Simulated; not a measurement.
Input:

End structure of the (21-30) surface of hcp Zn in its 1x1 cell, outermost plane spacing 0.29 Å in the ideal cut:

```xyz
26
Lattice="5.0752 0.0000 0.0000 0.0000 6.9808 0.0000 0.0000 0.0000 27.0000" Properties=species:S:1:pos:R:3 pbc="T T T"
Zn     1.2688     1.3661     8.2891
Zn     3.8064     2.5546     8.4003
Zn     1.2688     5.9345     9.0842
Zn     3.8064     0.0597     8.7062
Zn     1.2688     3.4588     9.7658
Zn     3.8064     4.7561     9.8375
Zn     1.2688     1.0455    10.9482
Zn     3.8064     2.3725    10.9868
Zn     1.2688     5.4944    11.6974
Zn     3.8064    -0.1350    11.5701
Zn     1.2688     3.0621    12.6138
Zn     3.8064     4.4379    12.6317
Zn     1.2688     0.5921    13.5024
Zn     3.8064     1.9010    13.4976
Zn     1.2688     5.0360    14.3683
Zn     3.8064     6.4118    14.3862
Zn     1.2688     2.6281    15.4299
Zn     3.8064     3.9795    15.3026
Zn     1.2688     0.1206    16.0132
Zn     3.8064     1.4476    16.0518
Zn     1.2688     4.7178    17.1625
Zn     3.8064     6.0151    17.2342
Zn     1.2688     2.4335    18.2938
Zn     3.8064     3.5394    17.9158
Zn     1.2688     6.9193    18.5997
Zn     3.8064     1.1271    18.7109
```

Model: 26-atom slab, 10.7 Å thick at the start, 8x6x1 mesh, Fermi-Dirac 0.1 eV, dipole correction, single point; on the structure that PBE left under its start's symmetry; no spin, no spin-orbit, no U.

### Question
What surface energy (mean of both faces) does r2SCAN, at the PBE geometry give?

### Answer
1.10 J/m²

### Question
What work function of the top face does r2SCAN, at the PBE geometry give?

### Answer
4.14 eV
